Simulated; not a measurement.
Band offsets of HgTe less GaSb at a (110) junction, both in the zinc blende type on the lattice of GaSb, plain interfaces, from a 7/7 superlattice relaxed at PBE. Every level ran on that geometry; hybrids on coarser meshes.

Values marked by level come from PBE (plane waves to 420 eV, PAW); HSE06 (plane waves to 420 eV, PAW); HSE06 with spin-orbit coupling (plane waves to 420 eV, PAW). Geometries and values that name no level are of the first. Values not marked SOC have no spin–orbit coupling. Its k-point mesh 7×5×1, Fermi–Dirac width 0.01 eV. HSE06 ran on meshes of its own (5×3×5, 5×3×4, 4×3×1, 4×3×4); its edges and gaps are taken over the mesh and over extra points off it, mostly where PBE has its edges.

```json
[
 {"level": "HSE06", "valence offset (eV)": "+0.11", "conduction offset (eV)": "-0.23", "alignment": "–"},
 {"level": "HSE06+SOC", "valence offset (eV)": "+0.06", "conduction offset (eV)": "-0.02", "alignment": "–"}
]
```

**Question.** Why is there no PBE row?

**Answer.** PBE closes the gap, or all but closes it, in a layer or in the superlattice, so band counts don't tell its edges and its line-up can't be trusted.
